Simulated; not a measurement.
Response to strain in Os

Consider Os in the hcp (Mg type) structure (space group P6_3/mmc, No. 194; relaxed with 0.1 eV smearing).

```
Os
1.0
    2.75434     0.00000     0.00000
   -1.37717     2.38533     0.00000
    0.00000     0.00000     4.34752
Os
2
Cartesian
  0.00000   1.59022   3.26064
  1.37717   0.79511   1.08688
```

Cartesian axes are those of the cell as printed.

Strains are applied to the cell and any free atomic positions relax; under biaxial strain the out-of-plane vector relaxes too; under stress the whole cell relaxes.

Calculations: PBE (plane waves to 420 eV, PAW, no SOC), earlier PAW set.

```csv
change,volume per atom,space group
base,14.28 Å³,P6_3/mmc (No. 194)
"biaxial strain −0.43 %, plane normal [001], relaxed out of plane",(withheld),P6_3/mmc (No. 194)
"biaxial strain +0.43 %, plane normal [001], relaxed out of plane",(withheld),P6_3/mmc (No. 194)
"biaxial strain +2.97 %, plane normal [001], relaxed out of plane",(withheld),P6_3/mmc (No. 194)
uniaxial strain ε_yy = −1.02 %,14.14 Å³,Cmcm (No. 63)
uniaxial strain ε_yy = +0.66 %,14.38 Å³,Cmcm (No. 63)
tensor shear ε_xy = −3.33 %,14.27 Å³,P2_1/m (No. 11)
"uniaxial stress, 1 GPa compression along x",14.27 Å³,Cmcm (No. 63)
"uniaxial stress, 3 GPa compression along x",14.24 Å³,Cmcm (No. 63)
"uniaxial stress, 2 GPa compression along z",(withheld),P6_3/mmc (No. 194)
```

**Question.** Some entries are withheld; estimate them.

**Answer.** 
- biaxial strain −0.43 %, plane normal [001], relaxed out of plane, volume per atom: 14.19 Å³
- biaxial strain +0.43 %, plane normal [001], relaxed out of plane, volume per atom: 14.37 Å³
- biaxial strain +2.97 %, plane normal [001], relaxed out of plane, volume per atom: 14.90 Å³
- uniaxial stress, 2 GPa compression along z, volume per atom: 14.26 Å³

Stability under load was not tested beyond the relaxation. All final runs are without spin polarisation.

The program is an electronic-structure code.
